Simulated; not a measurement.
Consider a (110) superlattice of 15 layers of SiC and 3 of GaN (both in the zinc blende type), in-plane lattice that of SiC; the cell holds Si15C15Ga3N3 (GaN held in this type, which need not be the stable form).

Calculation: PBE (plane waves to 420 eV, PAW). Spin–orbit coupling is left out; PBE gaps are too small against experiment. Its k-point mesh 8×6×1, Fermi–Dirac width 0.01 eV.

Q: Predict its period and gap.

A: 
- period = 28.11 Å
- in-plane lattice vector = 3.097 Å
- strain of bulk GaN held on this lattice, in plane and along the normal = -3.71 %, then +2.31 %
- PBE gap of the superlattice over the mesh and listed points off it = 1.49 eV
